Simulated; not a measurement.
Base system: NaI in the rock salt structure (space group Fm-3m, No. 225; a = 6.528 Å). Axes: x, y, z lie along the cube axes.

Computed with PBE, scalar-relativistic without spin-orbit coupling.

Strains are applied to the cell and any free atomic positions relax.

One change was made to it. Results:

The band gap drops by 0.064 eV (3.58 eV → 3.51 eV); the electron mass stays 0.27 mₑ (at Γ); the valence-band top at Γ (three highest levels, from the VBM) goes from 0.00, 0.00, 0.00 eV to 0.00, -0.02, -0.02 eV; the energy grows by 1.1 meV/atom; the gap character stays direct at Γ.

Name the change that was made.
A. uniaxial strain ε_zz = −3.00 %
B. uniaxial strain ε_zz = +2.00 %
C. uniaxial strain ε_zz = +0.50 %

B, uniaxial strain ε_zz = +2.00 %. For comparison, the band gap in the other runs: uniaxial strain ε_zz = −3.00 % gives 3.65 eV; uniaxial strain ε_zz = +0.50 % gives 3.56 eV.

With I present, leaving out spin-orbit coupling can change the band edges. Effective masses come from finite differences of ±0.01 Å⁻¹. No phonon test of stability was made. k-point labels follow each cell's own Brillouin zone.
